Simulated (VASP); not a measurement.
# Ba: transverse stress against strain

Ba (bcc, Im-3m, 63.493 Å³/atom and stress up to 0.02 GPa in the relaxed cell, cube axes along x, y and z) under a strain ε along a cube axis (axis z), the other axes held. PBE in VASP (plane waves, PAW), 480 eV, 12×12×12 Γ-centred mesh, Methfessel-Paxton smearing 0.10 eV. Stress is positive for a compressed cell.

Here s stands for strain and y for stress xx.

| strain (%) | stress xx (GPa) |
|---|---|
| -1.50 | 0.13 |
| -1.00 | 0.10 |
| -0.50 | 0.06 |
| 0.00 | 0.02 |
| 0.50 | -0.01 |
| 1.00 | -0.05 |
| 1.50 | -0.08 |
| 3.00 | ? |

### Question
Using a straight line, estimate the missing y at s = 3.00 from the other rows, showing the fit.

### Answer
Means: s 0, y 0.024. About the means, the sum of products is -0.50000 and the sum of squares of s is 7.0000; the slope is their ratio. Least squares gives y = 0.024 - 0.0714·s. Residuals (row less fit): -0.001, 0.005, 0.000, -0.004, 0.002, -0.003, 0.003; standard error 0.003 (degrees of freedom: 5). The slope gives the elastic constant C12 = about 7.1 GPa. At the withheld row, y = 0.024 - 0.0714 × 3.0 = -0.190 GPa. The calculation gives -0.18 GPa, 0.010 GPa above the prediction (3.2 % of the range of y in the table). The row lies outside the fitted rows, so this is an extrapolation. The scatter of the fitted rows lies at the last printed digit.

In a metal these values are sensitive to mesh and smearing; energies are taken to zero smearing, stresses follow the free energy. Rows are the converged runs of the series near zero and its far end, less any whose ions stayed unrelaxed beside relaxed ones; series whose fitted rows scatter by over a few per cent of the range, as at a crossing or softening among them, aren't shown in this form. Most that stay on the fit to the last digits aren't either.
